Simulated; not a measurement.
Data:

```xyz
5
Lattice="3.9748 0.0106 0.0106 0.0106 3.9748 0.0106 0.0106 0.0106 3.9748" Properties=species:S:1:pos:R:3 pbc="T T T"
Ba     1.9980     1.9980     1.9980
Ti     0.0000     0.0000     0.0000
O      1.9874     0.0053     0.0053
O      0.0053     1.9874     0.0053
O      0.0053     0.0053     1.9874
```

The numbers are results of PBEsol with spin-orbit coupling, rigid bands (plane waves, PAW), not measurements. Condition of this run: uniaxial stress along [111] of -2 GPa (compression positive) (the target of the relaxation). Cell: cell and atoms relaxed with PBEsol, then loaded as said.

Task: What conductivity effective mass do dilute holes have at 300 K?

Result: 1.89 mₑ.

Task: Predict the electron conductivity mass (n e² τ/σ) at 300 K, by direction if it differs.

Result: 0.71 mₑ.

Task: And the band gap?

Result: 1.78 eV at this level; semilocal functionals usually fall short of the measured gap.

Rigid bands, one relaxation time for all states, no polarons.

BaTiO3 under load (space group R-3m) is not the form stable at room temperature and pressure; it is the cubic perovskite stretched along [111], with Ti kept at the centre of its oxygen octahedron, so without the ferroelectric displacement.
